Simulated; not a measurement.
Step 5 of the relaxation of Pt on the C site in graphene, charge 0: positions (Å) and forces (eV/Å). Method: PBE, PAW (plane waves to 420 eV). 3×3×1 Γ-centred k-points, no spin polarisation. The relaxation began from host sites, with small random moves.

```
72
Lattice="14.7989 0.0000 0.0000 -7.3995 12.8162 0.0000 0.0000 0.0000 20.0000" Properties=species:S:1:pos:R:3:forces:R:3 pbc="T T T"
Pt    -0.0291     1.4553    10.5973   -0.2491    0.2759    2.4015
C      1.5002     0.5609    10.0672   -1.3519    0.6004   -0.1507
C     -1.2838     3.6586     9.9171    0.1249    0.0619   -0.3190
C      0.0043     3.1668     9.8699    0.3299   -1.8120    0.0776
C     -2.4903     5.7363     9.9802    0.1330   -0.0500    0.0005
C     -1.2533     5.0652     9.9586   -0.2924    0.0047   -0.0463
C     -3.6997     7.8300     9.9989    0.0114    0.0650   -0.0027
C     -2.4700     7.1425     9.9910    0.0143   -0.0110    0.0104
C     -4.9088     9.9262    10.0109    0.0169    0.0895    0.0208
C     -3.6812     9.2401    10.0034    0.0015   -0.0160    0.0059
C     -6.1136    12.0093    10.0349    0.5501    0.2950   -0.2484
C     -4.8720    11.3315    10.0228   -0.4002   -0.0702   -0.0446
C      2.5765     1.4281    10.0350   -0.0044   -0.4350   -0.2727
C      3.7803     0.6948    10.0271    0.1331    0.2474   -0.0571
C      1.2990     3.6549     9.9484   -0.5025    0.2410   -0.3262
C      2.5076     2.8678    10.0021   -0.0233    0.0825   -0.1333
C      0.0026     5.7437     9.9706    0.1600   -0.0887   -0.0200
C      1.2666     5.0681     9.9693   -0.0446   -0.2317   -0.0086
C     -1.2325     7.8481     9.9895   -0.0247   -0.0574    0.0000
C      0.0021     7.1515     9.9841    0.0468    0.0277    0.0013
C     -2.4538     9.9611    10.0023   -0.0063   -0.0142   -0.0074
C     -1.2264     9.2604     9.9946    0.0202    0.0131    0.0062
C     -3.6593    12.0824    10.0220   -0.0174    0.0588    0.0224
C     -2.4399    11.3784    10.0089    0.0692    0.0229   -0.0030
C      4.9827     1.4280    10.0168   -0.1649   -0.1039    0.0000
C      6.1903     0.7062    10.0061   -0.0052    0.0852    0.0053
C      3.7261     3.5747    10.0153   -0.0845   -0.0627   -0.0325
C      4.9580     2.8538    10.0186   -0.0132    0.0155    0.0105
C      2.4964     5.7393     9.9923    0.0546   -0.0122   -0.0101
C      3.7190     5.0027    10.0020   -0.0412   -0.0556    0.0085
C      1.2386     7.8476     9.9884   -0.0379   -0.0427    0.0036
C      2.4768     7.1454     9.9915   -0.0180   -0.0155    0.0221
C      0.0023     9.9685     9.9924   -0.0166    0.0428   -0.0009
C      1.2306     9.2596     9.9900   -0.0098    0.0055   -0.0049
C     -1.2180    12.1004    10.0030   -0.0699   -0.0531   -0.0019
C      0.0016    11.3877     9.9939   -0.0129   -0.0664   -0.0002
C      7.4010     1.4287     9.9988    0.0153   -0.0659   -0.0034
C      8.6116     0.7057     9.9874   -0.0355    0.0673    0.0068
C      6.1773     3.5679    10.0102    0.0238   -0.0196    0.0028
C      7.4024     2.8511    10.0022   -0.0181   -0.0044   -0.0009
C      4.9461     5.7005    10.0025    0.0056    0.0678    0.0109
C      6.1759     4.9886    10.0063   -0.0339   -0.0256    0.0033
C      3.7066     7.8331     9.9951   -0.0206   -0.0313    0.0040
C      4.9379     7.1208     9.9996    0.0227   -0.0456    0.0077
C      2.4578     9.9589     9.9882    0.0132    0.0738    0.0045
C      3.6869     9.2414     9.9933   -0.0060   -0.0223    0.0123
C      1.2208    12.0992     9.9862    0.0827   -0.0033    0.0077
C      2.4423    11.3769     9.9822   -0.0126   -0.0255   -0.0030
C      9.8197     1.4259     9.9763   -0.0853    0.0557    0.0205
C     11.0128     0.6934     9.9610    0.2846    0.1206   -0.0902
C      8.6278     3.5663     9.9957    0.0273    0.0194    0.0072
C      9.8479     2.8535     9.9838    0.0010   -0.0786    0.0044
C      7.4025     5.6963    10.0046    0.0538    0.0232    0.0056
C      8.6305     4.9870     9.9998   -0.0339    0.0230   -0.0078
C      6.1713     7.8222    10.0058    0.0040    0.0629   -0.0021
C      7.4034     7.1141    10.0081   -0.0317   -0.0423   -0.0069
C      4.9146     9.9266     9.9961   -0.0146   -0.0043   -0.0152
C      6.1631     9.2360    10.0063    0.0064   -0.0156   -0.0024
C      3.6623    12.0797     9.9716   -0.0039    0.0711    0.0061
C      4.8779    11.3284     9.9764    0.2811    0.0154   -0.0272
C     12.2180     1.4256     9.9284    0.2521   -0.4763   -0.2495
C     13.2986     0.5549     9.9164    1.3625    0.6060   -0.0128
C     11.0818     3.5710     9.9757   -0.0315    0.0727   -0.0317
C     12.2989     2.8687     9.9363    0.1123   -0.0197   -0.1610
C      9.8595     5.6996     9.9945    0.0310   -0.0112    0.0237
C     11.0874     4.9994     9.9839    0.0179    0.0091    0.0089
C      8.6343     7.8217    10.0095    0.0425    0.0204    0.0036
C      9.8681     7.1192    10.0017   -0.0445   -0.0354   -0.0074
C      7.4031     9.9429    10.0157    0.0437    0.0065   -0.0072
C      8.6429     9.2344    10.0158   -0.0340    0.0363   -0.0018
C      6.1191    12.0025     9.9670   -0.3893    0.5050   -0.2858
C      7.4065    11.3496    10.0106   -0.1633    0.0341   -0.1521
```

The cell's energy here lies 1.88 eV above the relaxed end, reached after 13 steps.
